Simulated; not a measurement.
Starting geometry of a relaxation of a model of amorphous Hf14O34La4, as a machine-learned potential (CHGNet) left it. It is a model cell: composition and starting density were chosen by hand, and all elements were melted together.

```
CELL_PARAMETERS angstrom
      8.92395     0.00000     0.00000
      0.00000     8.92395     0.00000
      0.00000     0.00000     8.92395
ATOMIC_POSITIONS crystal
  Hf 0.84278 0.64179 0.03222
  Hf 0.36210 0.17583 0.94409
  Hf 0.11423 0.81126 0.77491
  Hf 0.63716 0.96203 0.00826
  Hf 0.21483 0.46808 0.81791
  Hf 0.02511 0.03555 0.04449
  Hf 0.85208 0.86594 0.37239
  Hf 0.85483 0.48741 0.60531
  Hf 0.09172 0.36047 0.21965
  Hf 0.80254 0.30831 0.92989
  Hf 0.19933 0.65992 0.45954
  Hf 0.72386 0.05385 0.64803
  Hf 0.41337 0.34143 0.49818
  Hf 0.74405 0.24801 0.31052
  O  0.83019 0.06603 0.91140
  O  0.35094 0.74208 0.31198
  O  0.01977 0.93784 0.23895
  O  0.62887 0.73887 0.95295
  O  0.58910 0.21969 0.94853
  O  0.25717 0.84291 0.58695
  O  0.17977 0.02040 0.86103
  O  0.85582 0.09366 0.44784
  O  0.19386 0.18513 0.11271
  O  0.32414 0.27413 0.72897
  O  0.97556 0.68539 0.42956
  O  0.04345 0.31765 0.84737
  O  0.42570 0.99431 0.07430
  O  0.93448 0.37215 0.40397
  O  0.67312 0.05113 0.22394
  O  0.03710 0.52357 0.08785
  O  0.65047 0.53512 0.55674
  O  0.28497 0.68482 0.86772
  O  0.81399 0.27319 0.68560
  O  0.05946 0.59691 0.68469
  O  0.73272 0.44892 0.10804
  O  0.93995 0.92556 0.65531
  O  0.65370 0.87502 0.51175
  O  0.33930 0.40503 0.99951
  O  0.56009 0.97607 0.78626
  O  0.33522 0.53257 0.60927
  O  0.25569 0.46281 0.33976
  O  0.26689 0.18155 0.43729
  O  0.57674 0.17638 0.51632
  O  0.90780 0.22709 0.13590
  O  0.98212 0.81075 0.96116
  O  0.80495 0.52449 0.83321
  O  0.74635 0.75696 0.20624
  O  0.54011 0.36074 0.30887
  La 0.08025 0.15101 0.62031
  La 0.48116 0.56468 0.15323
  La 0.43042 0.98481 0.34895
  La 0.51672 0.72176 0.70450
```

Computed with PBE, scalar-relativistic without spin-orbit coupling (plane waves to 420 eV, PAW). Sampling: the zone centre alone; Fermi-Dirac width 0.02 eV; no spin polarisation. The cell may change its volume, not its shape.

Bonds are counted up to Hf-Hf 3.34 Å, Hf-O 2.92 Å, Hf-La 3.65 Å, O-O 1.58 Å, O-La 3.00 Å, La-La 3.96 Å. Two cations that share two anions don't count as bonded, nor two that share one unless they lie closer than Hf-Hf 3.25 Å, Hf-La 3.55 Å, La-La 3.85 Å.

Question: What does the relaxation do?

Answer: The energy falls by 4 meV/atom in 12 steps, and the largest force component goes from 0.45 to 0.018 eV/Å. The calculation finished and met its thresholds. The volume changes by -0.4 %, to 707.8 Å³ (the energy change holds a step of up to some meV/atom where a fresh plane-wave basis is taken at the new cell). Stress components of up to 2.9 GPa stay. Mean coordination at one set of cut-offs (metal atoms count anions alone where O, N, F or Cl are present): Hf 6.43 to 6.50, O 3.47 to 3.50, La 7.00 to 7.00.

Question: Which 12 atoms move most, and how (Å, apart from the cell's own change and a common shift)?

Answer: 
```json
[
 {"atom": "O47", "dx": "0.03", "dy": "0.28", "dz": "-0.14"},
 {"atom": "O42", "dx": "-0.15", "dy": "0.13", "dz": "-0.12"},
 {"atom": "O31", "dx": "0.14", "dy": "0.13", "dz": "0.09"},
 {"atom": "O26", "dx": "0.04", "dy": "0.03", "dz": "-0.19"},
 {"atom": "O29", "dx": "-0.11", "dy": "0.16", "dz": "-0.03"},
 {"atom": "La50", "dx": "-0.14", "dy": "0.07", "dz": "-0.11"},
 {"atom": "O17", "dx": "0.11", "dy": "-0.01", "dz": "0.16"},
 {"atom": "Hf9", "dx": "0.05", "dy": "-0.12", "dz": "0.12"},
 {"atom": "O48", "dx": "-0.02", "dy": "0.18", "dz": "0.03"},
 {"atom": "O46", "dx": "0.12", "dy": "-0.04", "dz": "0.11"},
 {"atom": "O30", "dx": "0.00", "dy": "-0.10", "dz": "0.12"},
 {"atom": "Hf1", "dx": "0.05", "dy": "-0.09", "dz": "0.11"}
]
```
